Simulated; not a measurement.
## Lattice constant a of SrSnO3 (I4/mcm, No. 140, 10 atoms in the cell; start mp-12867; a measured phase of this formula has another space group) at several levels of theory

No measured value is used here.

```json
[
 {"level (code)": "LDA", "value (Å)": "5.601"},
 {"level (code)": "PBE", "value (Å)": "5.734"},
 {"level (code)": "PBEsol", "value (Å)": "5.661"},
 {"level (code)": "PBE-D3(BJ)", "value (Å)": "5.692"},
 {"level (code)": "PBE-D4", "value (Å)": "5.695"}
]
```

LDA, PBE, PBEsol, PBE-D3(BJ), PBE-D4: the relaxation could not lower the start's symmetry, so the cell can be a saddle point above a distorted one. The program's density-functional and Hartree–Fock values are scalar-relativistic unless marked +SOC, with PAW data made under PBE.

A start named mp-… is a Materials Project structure, which need not be a measured phase.

The program is a first-principles code.
